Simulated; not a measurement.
P on the Si site + As on the Si site in silicon. Level of theory: PBE, PAW (plane waves to 420 eV).

Input:

Input:
```yaml
crystal:
  lattice:
    - [10.94, 0.0, 0.0]
    - [0.0, 10.94, 0.0]
    - [0.0, 0.0, 10.94]
  atoms:
    - { symbol: P, position: [-0.0042936609, -0.0026319256, 0.0021718087] }
    - { symbol: Si, position: [-0.0041522099, 0.2471388739, 0.2521569469] }
    - { symbol: As, position: [0.1254980754, 0.1248308309, 0.1195408232] }
    - { symbol: Si, position: [0.1249725361, 0.3741783178, 0.3750294721] }
    - { symbol: Si, position: [0.2475367789, -0.0006329438, 0.2451408609] }
    - { symbol: Si, position: [0.2465328612, 0.2457648221, -0.0003486054] }
    - { symbol: Si, position: [0.3757640965, 0.1247949092, 0.3747744367] }
    - { symbol: Si, position: [0.3756445144, 0.3753584416, 0.1253645618] }
    - { symbol: Si, position: [-0.0000040888, 0.0003225184, 0.5007568022] }
    - { symbol: Si, position: [-0.0004688577, 0.2506672714, 0.7501081931] }
    - { symbol: Si, position: [0.1244672368, 0.1252952879, 0.6255529492] }
    - { symbol: Si, position: [0.125245748, 0.3757313788, 0.8752854425] }
    - { symbol: Si, position: [0.250037426, 0.0006085584, 0.7505523046] }
    - { symbol: Si, position: [0.2494016634, 0.2494359612, 0.5000252573] }
    - { symbol: Si, position: [0.3750687671, 0.125759277, 0.874690882] }
    - { symbol: Si, position: [0.3751486619, 0.3744698104, 0.6243887856] }
    - { symbol: Si, position: [-0.0005277526, 0.500625006, 0.0000873449] }
    - { symbol: Si, position: [-0.0007501777, 0.7501025406, 0.2496782807] }
    - { symbol: Si, position: [0.1255232904, 0.624423771, 0.1252662927] }
    - { symbol: Si, position: [0.1253887978, 0.8745775043, 0.3744108327] }
    - { symbol: Si, position: [0.2505548852, 0.5001980065, 0.2494258221] }
    - { symbol: Si, position: [0.2505166617, 0.7505146655, 0.0003807422] }
    - { symbol: Si, position: [0.375128283, 0.6242467448, 0.3753048516] }
    - { symbol: Si, position: [0.3747347322, 0.8742271952, 0.1250958653] }
    - { symbol: Si, position: [-0.0004832772, 0.5006580846, 0.4998992414] }
    - { symbol: Si, position: [0.0008036378, 0.7500218903, 0.7501745612] }
    - { symbol: Si, position: [0.1248214963, 0.6257235532, 0.6253484131] }
    - { symbol: Si, position: [0.1273304698, 0.8742497763, 0.8799076862] }
    - { symbol: Si, position: [0.2507005248, 0.5004302654, 0.7500303507] }
    - { symbol: Si, position: [0.2504592901, 0.7493734126, 0.5002706017] }
    - { symbol: Si, position: [0.375380918, 0.6256962182, 0.8752167167] }
    - { symbol: Si, position: [0.3755238996, 0.8754556205, 0.6254412751] }
    - { symbol: Si, position: [0.5000696648, 0.0007814353, 0.0002475686] }
    - { symbol: Si, position: [0.5004798739, 0.2493936458, 0.2497192153] }
    - { symbol: Si, position: [0.6252813783, 0.1248997324, 0.1242334773] }
    - { symbol: Si, position: [0.6247912981, 0.374209212, 0.3749112177] }
    - { symbol: Si, position: [0.7495667216, 0.0000171401, 0.2506991141] }
    - { symbol: Si, position: [0.7498152332, 0.2502422398, -0.0007641764] }
    - { symbol: Si, position: [0.8745869515, 0.1257089106, 0.3749398241] }
    - { symbol: Si, position: [0.8751867939, 0.3756363314, 0.1245131993] }
    - { symbol: Si, position: [0.4995870213, 0.0001569808, 0.4993060331] }
    - { symbol: Si, position: [0.4998229433, 0.2492014174, 0.7500877564] }
    - { symbol: Si, position: [0.6248426176, 0.1249725301, 0.6241929928] }
    - { symbol: Si, position: [0.6255108746, 0.3744068931, 0.8747469864] }
    - { symbol: Si, position: [0.7502138422, 0.0007782132, 0.7501594998] }
    - { symbol: Si, position: [0.7505354457, 0.2505574352, 0.5002816885] }
    - { symbol: Si, position: [0.8784794321, 0.1292379398, 0.8751128145] }
    - { symbol: Si, position: [0.8751107928, 0.3743314028, 0.6245336447] }
    - { symbol: Si, position: [0.5008102291, 0.5000054351, -0.000142421] }
    - { symbol: Si, position: [0.4996979308, 0.7492483791, 0.2498564567] }
    - { symbol: Si, position: [0.6254777652, 0.6252282343, 0.12437037] }
    - { symbol: Si, position: [0.6252170445, 0.8742086019, 0.3749419894] }
    - { symbol: Si, position: [0.7497691145, 0.499380496, 0.2495104175] }
    - { symbol: Si, position: [0.7506657506, 0.7504831386, -0.0000117312] }
    - { symbol: Si, position: [0.87427749, 0.6246299854, 0.3751336152] }
    - { symbol: Si, position: [0.8724185926, 0.8732505623, 0.1204883359] }
    - { symbol: Si, position: [0.5005391971, 0.4999185506, 0.4993840317] }
    - { symbol: Si, position: [0.5007760459, 0.7500587194, 0.7497333744] }
    - { symbol: Si, position: [0.6248846369, 0.6258053993, 0.624878313] }
    - { symbol: Si, position: [0.6254309606, 0.8743093011, 0.8751182894] }
    - { symbol: Si, position: [0.7503167662, 0.5005430173, 0.7494693628] }
    - { symbol: Si, position: [0.7493366359, 0.7497041893, 0.5003863012] }
    - { symbol: Si, position: [0.8751154376, 0.6244569952, 0.875607128] }
    - { symbol: Si, position: [0.8747726827, 0.8752220602, 0.6242411848] }
  host:
    repeats: [2, 2, 2]
    atoms:
      - { symbol: Si, position: [0.0, 0.0, 0.0] }
      - { symbol: Si, position: [0.0, 0.5, 0.5] }
      - { symbol: Si, position: [0.25, 0.25, 0.25] }
      - { symbol: Si, position: [0.25, 0.75, 0.75] }
      - { symbol: Si, position: [0.5, 0.0, 0.5] }
      - { symbol: Si, position: [0.5, 0.5, 0.0] }
      - { symbol: Si, position: [0.75, 0.25, 0.75] }
      - { symbol: Si, position: [0.75, 0.75, 0.25] }
basis:
  ecutwfc: 420
  ecutrho_ratio: 4
  xc_grid: 2
kpoints:
  mp_grid: { grid: [2, 2, 2], shift: [0.5, 0.5, 0.5] }
hamiltonian:
  xc: pbe
  dispersion: none
  pseudopotentials: { kind: paw }
scf:
  n_extra_bands: 10
  occupations: { method: fermi_dirac, width: 0.01 }
relax:
  f_tol: 0.02
  max_steps: 90
checkpoint:
  write: qp0m0.run
  write_every: 1000
output:
  forces: true
```

Output (later SCF tables left out, long numbers rounded):

```
Relaxation: its limit of steps is 90 (relax.max_steps)
WARN dft: RAYON_NUM_THREADS=4 ignored (pool sized by the plan → 4); use --threads N
Pseudopotentials: kind: paw
Pseudopotential: P, paw, valence charge 5
Pseudopotential: Si, paw, valence charge 4
Pseudopotential: As, paw, valence charge 15
Functional definition: PBE
Crystal: 64 atoms, lattice volume = 1309.339 Å³
Basis set: ecut = 420 eV, 25677 PW (Γ), exchange–correlation on 150×150×150 points (8 copies of the dense FFT grid, shifted against one another)
Bands: 144, of which v1, the nominal top of the filled ones, is band 134 counted from 1 (133 counted from 0)
Symmetry: 1 space group operations
Space group: P1 (ITA 1), of the structure as read, at distance tolerance 1.1e-4 Å
k-points: 4 of 8 (time reversal used)
Initial density: superposition of atomic densities (neutral atoms: chi_scale 0, normalization atom), corrected by the library's trained network
Initial wavefunctions: pseudopotential atomic-orbital guess
Eigensolver: davidson
Functional: x = pbe(κ = 0.804, μ = 0.219515), c = pbe(β = 0.066725)
SCF iter   1: F=—  HF=-45030.546429 eV  |F-HF|=—  |Δ(HF+E_count)|=         —  Δρ=2.31e-3  dr2=2.10e-1  ethr=1.77e-3  ⟨swp⟩=10.0  Hψ=3555  notcnv=0
all-band conjugate gradients solve this SCF's bands
preconditioner: auto → Resta (q_TF=auto, 2.094 Å⁻¹)
SCF iter   2: F=—  HF=-45030.515397 eV  |F-HF|=—  |Δ(HF+E_count)|=   3.10e-2  Δρ=1.22e-3  dr2=4.34e-2  ethr=7.84e-5  ⟨swp⟩=4.0  Hψ=1089  notcnv=0  defer=15
SCF iter   3: F=—  HF=-45030.509463 eV  |F-HF|=—  |Δ(HF+E_count)|=   5.93e-3  Δρ=3.74e-4  dr2=3.82e-3  ethr=1.62e-5  ⟨swp⟩=3.0  Hψ=1145  notcnv=0  defer=15
SCF iter   4: F=—  HF=-45030.508576 eV  |F-HF|=—  |Δ(HF+E_count)|=   8.87e-4  Δρ=1.48e-4  dr2=6.20e-4  ethr=1.43e-6  ⟨swp⟩=2.8  Hψ=1133  notcnv=0  defer=15
SCF iter   5: F=—  HF=-45030.508640 eV  |F-HF|=—  |Δ(HF+E_count)|=   6.35e-5  Δρ=6.18e-5  dr2=8.42e-5  ethr=2.31e-7  ⟨swp⟩=2.0  Hψ=1097  notcnv=0  defer=15
SCF iter   6: F=—  HF=-45030.508686 eV  |F-HF|=—  |Δ(HF+E_count)|=   4.64e-5  Δρ=2.38e-5  dr2=1.44e-5  ethr=3.14e-8  ⟨swp⟩=2.8  Hψ=1104  notcnv=0  defer=15
SCF iter   7: F=-45030.508693 eV  HF=-45030.508693 eV  |F-HF|=8.00e-9  |Δ(HF+E_count)|=   6.59e-6  Δρ=5.87e-6  dr2=8.10e-7  ethr=3.73e-9  ⟨swp⟩=6.0  Hψ=2384  notcnv=0
SCF 1 converged in 7 iterations: F = -45030.508693 eV  dr2 = 8.10e-7
relax step   1: F+E_penalty+E_count = -45030.50869257 eV  Δ(F+E_penalty+E_count) = +0.000e0 eV  max|allowed force component| = 1.431e0 eV/Å  Δτ_max = 0.0000 Å  (7 SCF iters, dr2 threshold 1.00e-5 eV, accepted)
relax step   2: F+E_penalty+E_count = -45031.03480329 eV  Δ(F+E_penalty+E_count) = -5.261e-1 eV  max|allowed force component| = 6.670e-1 eV/Å  Δτ_max = 0.1151 Å  (5 SCF iters, dr2 threshold 1.00e-4 eV, accepted)
relax step   3: F+E_penalty+E_count = -45031.15428240 eV  Δ(F+E_penalty+E_count) = -1.195e-1 eV  max|allowed force component| = 1.804e-1 eV/Å  Δτ_max = 0.1377 Å  (5 SCF iters, dr2 threshold 2.78e-5 eV, accepted)
relax step   4: F+E_penalty+E_count = -45031.17467896 eV  Δ(F+E_penalty+E_count) = -2.040e-2 eV  max|allowed force component| = 9.129e-2 eV/Å  Δτ_max = 0.0943 Å  (6 SCF iters, dr2 threshold 2.38e-6 eV, accepted)
relax step   5: F+E_penalty+E_count = -45031.18097547 eV  Δ(F+E_penalty+E_count) = -6.297e-3 eV  max|allowed force component| = 4.630e-2 eV/Å  Δτ_max = 0.0698 Å  (6 SCF iters, dr2 threshold 6.10e-7 eV, accepted)
relax step   6: F+E_penalty+E_count = -45031.18214860 eV  Δ(F+E_penalty+E_count) = -1.173e-3 eV  max|allowed force component| = 2.607e-2 eV/Å  Δτ_max = 0.0230 Å  (6 SCF iters, dr2 threshold 5.49e-7 eV, accepted)
relax step   7: F+E_penalty+E_count = -45031.18288054 eV  Δ(F+E_penalty+E_count) = -7.319e-4 eV  max|allowed force component| = 1.151e-2 eV/Å  Δτ_max = 0.0118 Å  (5 SCF iters, accepted)
NSCF: frozen V_eff on 4 k-points
the band table was solved once a step of the walk had ended and its energy, with any forces and stress, was formed, with the checks that follow a solve (2821 …
SCF converged after 5 iterations
Stability not checked: this state was not tested for a lower state beside it, because too few of the mixer's solves of this state at the end of the SCF gave a …
Free energy (F): -45031.182881 eV
Harris-Foulkes:  -45031.182881 eV  (|F-HF|=7.86e-10)
Internal energy: -45031.182881 eV  (E = F + TS)
E sigma→0 (E₀):  -45031.182881 eV
Entropy (-TS):   -0.000000 eV (-0.000 meV/atom)
Fermi energy:    6.794705 eV
--- Per-component energies (eV) ---
  E_band       = -25.729336
  E_kinetic    = 2659.336173
  E_local      = -4699.161321  (includes V_loc(G=0)·N_el)
  E_nonlocal   = 966.231976
  E_hartree    = 2001.701666
  E_xc         = -3555.108383
  E_vxc        = -3028.557868  (∫ρ·V_xc dr)
  E_paw        = -34195.035239  (= ΣΔE_a)
  E_vpaw       = 73.023612  (= ΣTr[D̂ρ^β])
  E_aug_tail   = 0.000405  (compensation charges beyond the density's cutoff)
  E_ewald      = -8209.148156
  E_smearing   = -0.000000  (= −TS)
  E_closure    = 0.000000  (closes the sum)
  Σ components = -45031.182881   (vs F -45031.182881, Δ=0.00e0)
  [band-id]    e_kinetic+e_local+e_nonlocal+2·e_hartree+e_vxc+e_vpaw+e_augmentation_tail = -25.723692   (vs E_band -25.729336, Δ=5.64e-3)
--- Forces (eV/Å), atoms counted from 1 ---
  atom   1  P      0.00258394     0.00114901    -0.00535853
  atom   2  Si     0.00071138    -0.00101548    -0.00298495
  atom   3  As    -0.00537653    -0.00428949    -0.00186206
  atom   4  Si     0.00363334    -0.00231403    -0.00250834
  atom   5  Si    -0.00117906    -0.00137564    -0.00061906
  atom   6  Si     0.00039106     0.00065555    -0.00291896
  atom   7  Si    -0.00259870     0.00379074    -0.00281377
  atom   8  Si    -0.00259795    -0.00245077     0.00386836
  atom   9  Si    -0.00107604    -0.00136428     0.00092401
  atom  10  Si     0.00169755     0.00065112     0.00248036
  atom  11  Si    -0.00241195    -0.00200212    -0.00103630
  atom  12  Si     0.00256874     0.00009952     0.00016942
  atom  13  Si     0.00021668     0.00092144     0.00284215
  atom  14  Si     0.00080270     0.00053709     0.00033760
  atom  15  Si     0.00027618     0.00271720     0.00007722
  atom  16  Si     0.00135274     0.00142937     0.00245995
  atom  17  Si    -0.00125968     0.00094570    -0.00145354
  atom  18  Si     0.00142503     0.00292735     0.00081811
  atom  19  Si    -0.00188795    -0.00107706    -0.00176764
  atom  20  Si     0.00259373     0.00055404     0.00036875
  atom  21  Si     0.00071462     0.00031123     0.00063817
  atom  22  Si     0.00094797     0.00209404     0.00144776
  atom  23  Si     0.00133715     0.00232606     0.00144546
  atom  24  Si     0.00029651     0.00055074     0.00281934
  atom  25  Si    -0.00050244     0.00232444     0.00185803
  atom  26  Si    -0.00039124    -0.00108437    -0.00123884
  atom  27  Si    -0.00055493    -0.00008418    -0.00008043
  atom  28  Si     0.00604218    -0.00166586    -0.00321017
  atom  29  Si     0.00011840    -0.00214150    -0.00068589
  atom  30  Si    -0.00028836    -0.00102689    -0.00206337
  atom  31  Si    -0.00145361    -0.00157903    -0.00010751
  atom  32  Si    -0.00110881    -0.00027022    -0.00168750
  atom  33  Si     0.00132552    -0.00157763    -0.00130565
  atom  34  Si     0.00031604     0.00102087     0.00092853
  atom  35  Si    -0.00113572    -0.00211279    -0.00181760
  atom  36  Si     0.00262072     0.00150370     0.00132911
  atom  37  Si     0.00281478     0.00115872     0.00056688
  atom  38  Si     0.00295125     0.00062368     0.00079105
  atom  39  Si    -0.00024195     0.00177310     0.00152897
  atom  40  Si     0.00015163     0.00065814     0.00309328
  atom  41  Si     0.00207398    -0.00079825     0.00192278
  atom  42  Si    -0.00241348    -0.00004586    -0.00063172
  atom  43  Si    -0.00027733    -0.00057862     0.00030558
  atom  44  Si    -0.00149953    -0.00138635     0.00011238
  atom  45  Si    -0.00119154    -0.00067695    -0.00130305
  atom  46  Si    -0.00140113    -0.00017967    -0.00225243
  atom  47  Si    -0.00402713     0.00627228    -0.00188824
  atom  48  Si    -0.00008229    -0.00133300    -0.00151562
  atom  49  Si     0.00181017     0.00169062    -0.00068875
  atom  50  Si    -0.00221971    -0.00083021    -0.00064372
  atom  51  Si    -0.00005388     0.00001035    -0.00008279
  atom  52  Si    -0.00156118    -0.00010417    -0.00152937
  atom  53  Si    -0.00098834    -0.00226903    -0.00041527
  atom  54  Si    -0.00177911    -0.00142299    -0.00082815
  atom  55  Si    -0.00034229    -0.00157156    -0.00171524
  atom  56  Si    -0.00437669    -0.00443279     0.01150671
  atom  57  Si    -0.00086313    -0.00107706    -0.00096916
  atom  58  Si     0.00134165     0.00020446    -0.00007062
  atom  59  Si    -0.00118067    -0.00077817    -0.00106494
  atom  60  Si     0.00051142     0.00214712     0.00215862
  atom  61  Si     0.00022048     0.00103155     0.00006733
  atom  62  Si     0.00028299    -0.00002863     0.00158100
  atom  63  Si     0.00194026     0.00034078     0.00239768
  atom  64  Si     0.00222708     0.00250046     0.00024839
  max |Σ_I F_I| component: 2.61e-5 eV/Å
--- Band table (eV) ---
--- Relaxed structure (7 steps of the walk, 7 accepted, 0 SCFs on fresh bases) ---
  F+E_penalty+E_count = -45031.18288054 eV   max|allowed force component| = 1.151e-2 eV/Å
  atoms:
    - { symbol: P, position: [-0.023784, -0.023808, -0.023801] }
    - { symbol: Si, position: [0.002526, 0.255057, 0.255043] }
    - { symbol: As, position: [0.124341, 0.124310, 0.124279] }
    - { symbol: Si, position: [0.127266, 0.377582, 0.377562] }
    - { symbol: Si, position: [0.255092, 0.002510, 0.255021] }
    - { symbol: Si, position: [0.255079, 0.255041, 0.002507] }
    - { symbol: Si, position: [0.377621, 0.127228, 0.377562] }
    - { symbol: Si, position: [0.377622, 0.377584, 0.127205] }
    - { symbol: Si, position: [0.000207, 0.000173, 0.500049] }
    - { symbol: Si, position: [0.001154, 0.248756, 0.752238] }
    - { symbol: Si, position: [0.125400, 0.125358, 0.625252] }
    - { symbol: Si, position: [0.125734, 0.374547, 0.876947] }
    - { symbol: Si, position: [0.248785, 0.001112, 0.752247] }
    - { symbol: Si, position: [0.251183, 0.251145, 0.501798] }
    - { symbol: Si, position: [0.374581, 0.125697, 0.876944] }
    - { symbol: Si, position: [0.375946, 0.375907, 0.626640] }
    - { symbol: Si, position: [0.000208, 0.500075, 0.000150] }
    - { symbol: Si, position: [0.001133, 0.752263, 0.248714] }
    - { symbol: Si, position: [0.125393, 0.625277, 0.125334] }
    - { symbol: Si, position: [0.125722, 0.876962, 0.374511] }
    - { symbol: Si, position: [0.251179, 0.501821, 0.251121] }
    - { symbol: Si, position: [0.248787, 0.752262, 0.001087] }
    - { symbol: Si, position: [0.375943, 0.626664, 0.375884] }
    - { symbol: Si, position: [0.374587, 0.876957, 0.125667] }
    - { symbol: Si, position: [-3.98616e-05, 0.500224, 0.500207] }
    - { symbol: Si, position: [-0.001760, 0.747314, 0.747290] }
    - { symbol: Si, position: [0.125231, 0.624187, 0.624160] }
    - { symbol: Si, position: [0.121154, 0.870831, 0.870827] }
    - { symbol: Si, position: [0.249754, 0.499943, 0.750861] }
    - { symbol: Si, position: [0.249753, 0.750891, 0.499914] }
    - { symbol: Si, position: [0.373868, 0.626058, 0.875549] }
    - { symbol: Si, position: [0.373861, 0.875578, 0.626037] }
    - { symbol: Si, position: [0.500108, 0.000174, 0.000147] }
    - { symbol: Si, position: [0.501859, 0.251140, 0.251118] }
    - { symbol: Si, position: [0.625313, 0.125358, 0.125329] }
    - { symbol: Si, position: [0.626697, 0.375906, 0.375883] }
    - { symbol: Si, position: [0.752294, 0.001101, 0.248715] }
    - { symbol: Si, position: [0.752295, 0.248751, 0.001080] }
    - { symbol: Si, position: [0.876995, 0.125686, 0.374509] }
    - { symbol: Si, position: [0.876994, 0.374545, 0.125663] }
    - { symbol: Si, position: [0.500261, -7.62632e-05, 0.500207] }
    - { symbol: Si, position: [0.499983, 0.249715, 0.750856] }
    - { symbol: Si, position: [0.624230, 0.125193, 0.624154] }
    - { symbol: Si, position: [0.626091, 0.373833, 0.875545] }
    - { symbol: Si, position: [0.747356, -0.001795, 0.747291] }
    - { symbol: Si, position: [0.750929, 0.249719, 0.499913] }
    - { symbol: Si, position: [0.870886, 0.121126, 0.870808] }
    - { symbol: Si, position: [0.875611, 0.373830, 0.626034] }
    - { symbol: Si, position: [0.500263, 0.500229, -0.000104] }
    - { symbol: Si, position: [0.499983, 0.750881, 0.249699] }
    - { symbol: Si, position: [0.624223, 0.624183, 0.125164] }
    - { symbol: Si, position: [0.626091, 0.875577, 0.373809] }
    - { symbol: Si, position: [0.750922, 0.499944, 0.249698] }
    - { symbol: Si, position: [0.747345, 0.747306, -0.001837] }
    - { symbol: Si, position: [0.875614, 0.626056, 0.373810] }
    - { symbol: Si, position: [0.870865, 0.870835, 0.121061] }
    - { symbol: Si, position: [0.500531, 0.500497, 0.500472] }
    - { symbol: Si, position: [0.498923, 0.749975, 0.749948] }
    - { symbol: Si, position: [0.625418, 0.625382, 0.625355] }
    - { symbol: Si, position: [0.623940, 0.874629, 0.874596] }
    - { symbol: Si, position: [0.750009, 0.498890, 0.749947] }
    - { symbol: Si, position: [0.750010, 0.749976, 0.498861] }
    - { symbol: Si, position: [0.874666, 0.623903, 0.874594] }
    - { symbol: Si, position: [0.874662, 0.874623, 0.623883] }
```
